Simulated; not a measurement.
A self-consistent single point of MgO (Fm-3m, 2 atoms in the cell) with the unnamed code.

Level of theory: LDA (PW92), PAW files made with PBE (plane waves; the unnamed code).

```
MgO
1.0
    0.00000     2.10500     2.10500
    2.10500     0.00000     2.10500
    2.10500     2.10500     0.00000
Mg O
1 1
Direct
  0.00000   0.00000   0.00000
  0.50000   0.50000   0.50000
```

Reference input (self-consistent single point, DFT, PBE, plane waves, PAW files): kpoints.mp_grid.grid = 7 7 7; hamiltonian.xc = pbe; hamiltonian.pseudopotentials = {kind: paw} (an earlier, softer set of the program's PAW files); scf.occupations.method = fermi_dirac; scf.occupations.width = 0.01 eV. This run's input differs from it in these lines:

Unnamed-code input:
```diff
@@ -12,3 +12,3 @@
 hamiltonian:
-  xc: pbe
+  xc: lda
   pseudopotentials: { paw: { folder: ./paw }, kind: paw }
```

The program printed (abridged):

```
SCF iter   1: F=—  HF=-2460.098285 eV  |F-HF|=—  |Δ(HF+E_count)|=         —  Δρ=6.83e-2  dr2=4.48e-1  ethr=3.10e-3  ⟨swp⟩=6.1  Hψ=1479  notcnv=0
all-band conjugate gradients solve this SCF's bands
preconditioner: auto → none
SCF iter   2: F=—  HF=-2460.030527 eV  |F-HF|=—  |Δ(HF+E_count)|=   6.78e-2  Δρ=2.59e-2  dr2=7.32e-2  ethr=2.80e-3  ⟨swp⟩=2.2  Hψ=494  notcnv=0
SCF iter   3: F=—  HF=-2460.049089 eV  |F-HF|=—  |Δ(HF+E_count)|=   1.86e-2  Δρ=4.16e-3  dr2=2.08e-3  ethr=4.57e-4  ⟨swp⟩=2.6  Hψ=430  notcnv=0
SCF iter   4: F=—  HF=-2460.050448 eV  |F-HF|=—  |Δ(HF+E_count)|=   1.36e-3  Δρ=2.74e-4  dr2=9.89e-6  ethr=1.30e-5  ⟨swp⟩=2.0  Hψ=480  notcnv=0
SCF iter   5: F=—  HF=-2460.050444 eV  |F-HF|=—  |Δ(HF+E_count)|=   3.76e-6  Δρ=1.16e-4  dr2=1.10e-6  ethr=6.18e-8  ⟨swp⟩=2.0  Hψ=399  notcnv=0
SCF iter   6: F=-2460.050443 eV  HF=-2460.050443 eV  |F-HF|=1.82e-8  |Δ(HF+E_count)|=   6.89e-7  Δρ=1.18e-5  dr2=7.88e-9  ethr=6.25e-10  ⟨swp⟩=2.9  Hψ=962  notcnv=0
SCF 1 converged in 6 iterations: F = -2460.050443 eV  dr2 = 7.88e-9
Free energy (F): -2460.050443 eV
Internal energy: -2460.050443 eV  (E = F + TS)
E sigma→0 (E₀):  -2460.050443 eV
Fermi energy:    10.043686 eV
--- Forces (eV/Å), atoms counted from 1 ---
  atom   1  Mg    -0.00000000    -0.00000000    -0.00000000
  atom   2  O      0.00000000    -0.00000000    -0.00000000
--- Stress (GPa, compression-positive) ---
       -5.674356      -0.000000       0.000000
        0.000000      -5.674356       0.000000
        0.000000       0.000000      -5.674356
  P = ⅓ Tr σ = -5.6744 GPa (-56.744 kbar)
  The stress holds the Pulay correction. Without it, at fixed plane waves, as pw.x and ABINIT print it: P = -6.2051 GPa
```

The run converged in 6 iterations. Against the reference run the pressure goes from 5.01 to -5.67 GPa and the gap on the mesh goes from 4.761 to 4.676 eV.

The starting cell has typed, rounded lattice constants, without a prior relaxation at this level. With a pressure of about -6 GPa the cell is away from its equilibrium volume at this level. The unnamed code's pressure includes its estimate of the finite-basis (Pulay) stress. Without the estimate this run gives -6.21 GPa.
